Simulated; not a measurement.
# Al2Cu: response to strain

Take Al₂Cu (space group I4/mcm, No. 140; a = 6.060 Å, c = 4.875 Å) as the base. Axes: x, y, z lie along a, b, c of the conventional cell.

Strains are applied to the cell and any free atomic positions relax.

All numbers come from PBE, spin-orbit coupling left out.

Candidates:
(a) tensor shear ε_yz = −3.79 %
(b) uniaxial strain ε_xx = −0.36 %
(c) isotropic strain +4.31 %

Notes on the quantities. energy relative to the base: free energy F.

### Question
Order them by energy relative to the base, lowest first.

### Answer
(b) uniaxial strain ε_xx = −0.36 % (+0.1 meV/atom), (a) tensor shear ε_yz = −3.79 % (+8.2 meV/atom), (c) isotropic strain +4.31 % (+67 meV/atom)

Without a gap, meshes like the base's 12×12×12 leave anisotropic stresses uncertain by several tenths of a GPa, and small strain energies with them. Whether these cells are dynamically stable was not tested. The final runs are not spin-polarised.
